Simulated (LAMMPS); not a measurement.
MD of Mo (bcc) at zero pressure, 1024 atoms, as a crystal; each row is its own run.

Method: classical MD, pair style meam, file library.meam (library.meam-Mo) (LAMMPS).

| T (K) | enthalpy (eV/atom) |
|---|---|
| 300 | -6.7344 |
| 1300 | -6.4754 |
| 2170 | -6.2400 |

Fit a straight line, y = a + b x, to these rows (x is the first column, y the second) and predict the run at x = 1740.

Least squares gives a = -6.8153 and b = 0.0002643. At x = 1740 the fit predicts -6.3555 eV/atom. The run itself gave -6.3599 ± 0.0009 eV/atom, so the fit is 4.4 meV/atom high.

Caution: the potential MEAM library.meam-Mo is a first-neighbour MEAM set with a 4 Å cutoff, used here without a parameter file and away from the static properties it was fitted to.

Caution (rows 1740; 2170): a run this short can hold a crystal over, or a liquid under, the potential's own melting point, which these runs don't give.
